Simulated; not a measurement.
## Sc on the Al site (corundum host)

All values below come from PBE, PAW (plane waves to 420 eV). Cell: 120 sites, 2×2×1; final energies on a 2×2×2 Γ-centred mesh. Site at the start: the Al site. Energies of charged states are corrected for periodic images (point charge plus alignment at distant sites). Dielectric constants: PBE linear response of the host. Host gap at this level: 5.85 eV. A cell of this size leaves errors of a few tenths of an eV. PBE underestimates the host's gap, which shifts levels and can delocalise carriers. Spin–orbit coupling is left out. Each state is the lowest found from its start.

Formation energies E_f are given with the Fermi level at the valence-band maximum. Chemical conditions: Al-rich (Δμ(Al) = 0.00 eV, Δμ(Sc) = -1.81 eV, bounded by Al3Sc (Pm-3m); only phases computed here count, gases as isolated molecules at 0 K). Reference phases: Al: fcc Al, Sc: hcp Sc.

| charge | moment (μB) | point group | largest move off a lattice site (Å) | image correction with alignment (eV) | E_f, Al-rich (eV) |
|---|---|---|---|---|---|
| +1* | quenched | – | 0.16 | – | – |
| 0 | not spin-polarised | C3 | 0.16 | 0.00 | 1.35 |
| −1* | fractional | – | 0.21 | – | – |

* At this level the carrier isn't localised at the defect: at charge +1 holes occupy the valence band; at charge −1 electrons occupy the conduction band. Such a state is shallow or no state of the defect, and this cell gives it no level.

Point groups are those of the whole cell at tolerances of 0.03 and 0.1 Å ("near" where only the looser one holds); none is given for unsettled states.

Starting moments that weren't kept: charge +1 began with 1 μB and ended with 0.0.

Flagged in the runs: a host whose relaxation on this sampling wasn't shown to rest.

All states together cost about 3 core-hours (a rough figure).
